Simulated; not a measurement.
The reference is a 16-atom supercell of LiCl in the rock salt structure (space group Fm-3m, No. 225; a = 5.150 Å) at its relaxed geometry.

(Cell as relaxed with PBE.)

Levels (PAW): PBE (420 eV, spin-orbit coupling left out); r2SCAN (500 eV, no SOC).

Each level relaxes its own structure.

Now apply this change: one H atom is added in an open site, starting 2.01 Å from the nearest host atom, atoms relaxed at fixed cell, starting from a slightly rattled geometry.

```json
[
 {"quantity": "largest displacement of a host atom from its site in the perfect cell", "PBE": "0.12 Å", "r2SCAN": "[?]"},
 {"quantity": "pressure", "PBE": "1.1 GPa", "r2SCAN": "[?]"}
]
```

Q: What does r2SCAN give?

A: 
- largest displacement of a host atom from its site in the perfect cell, r2SCAN: 0.11 Å
- pressure, r2SCAN: 1.3 GPa

PBE's pressure lies 0.2 GPa below r2SCAN's. Neither level is exact; r2SCAN is the comparison here, not a measurement.

Other magnetic orders, which the real material may have, were not ruled out. In so small a cell the defect repeats every few ångströms: this is an ordered compound, not a dilute defect.
